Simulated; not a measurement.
# A computed series for ScAl3: alloy series

Consider ScAl₃ in the Cu3Au type structure (space group Pm-3m, No. 221; a = 4.086 Å).

The other end (x = 1) is ScIn₃ in the Cu3Au type structure (space group Pm-3m, No. 221; a model cell): 22.66 Å³/atom, gap zero.

In replaces a fraction x of Al; each row is one arrangement (x, atoms in the cell, starting space group or random), fully relaxed.

Level of theory: DFT with r2SCAN, PAW potentials and a 500 eV plane-wave cutoff, no spin-orbit coupling.

Notes on the quantities. mixing energy: to 0.01 eV only: unlike meshes or grids.

| variant | mixing energy | density |
|---|---|---|
| base | – | 3.07 g/cm³ |
| x(In) = 0.167, 8 atoms, Pmmm | +0.03 eV/atom | 3.94 g/cm³ |
| x(In) = 0.333, 8 atoms, P4_2/mmc | +0.06 eV/atom | 4.72 g/cm³ |
| x(In) = 0.833, 8 atoms, P4/mmm | +0.03 eV/atom | 6.62 g/cm³ |
| x(In) = 0.833, 8 atoms, I4/mmm | +0.04 eV/atom | 6.62 g/cm³ |

Each cell is one ordered arrangement of few atoms, which overstates ordering effects compared with a random alloy. No phonon test of stability was made. The final runs are not spin-polarised. Sc2AlIn5 has a high density of states at the Fermi level and may be magnetic at this level.
